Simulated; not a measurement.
The reference is TaS2 in the CdI2 type structure (space group P-3m1, No. 164; layered, stacked along the Cartesian z axis; relaxed with 0.1 eV smearing).

```xyz
3
Lattice="3.2774 0.0000 0.0000 -1.6387 2.8383 0.0000 0.0000 0.0000 5.5873" Properties=species:S:1:pos:R:3 pbc="T T T"
Ta     0.0000     0.0000     0.0000
S      0.0000     1.8922     1.5487
S      1.6387     0.9461     4.0386
```

Cartesian axes are those of the cell as printed.

Calculations: Kohn–Sham DFT with the PBEsol-D3(BJ) functional, run with PAW and 420 eV plane waves, spin-orbit coupling left out.

One thing is altered: uniaxial strain ε_zz = +1.49 %, all other strain components held at zero, atoms relaxed at fixed cell.

**Question.** Predict the stress tensor and what it implies for the stiffness.

**Answer.** Stress of the strained cell less that of the base (GPa, compression positive):
```
   -0.2     0.0     0.0
    0.0    -0.2     0.0
    0.0     0.0    -1.2
```

Then −Δσ_ii/ε with ε = 0.0149 gives secant stiffness values (nonlinear terms included at this strain): C33 ≈ 81 GPa.

The three-atom cell holds the undistorted 1T structure and leaves out the charge-density-wave superstructure that real 1T-TaS2 forms on cooling, so the stiffness is that of the undistorted phase. No phonon test of stability was made. The final runs are not spin-polarised.
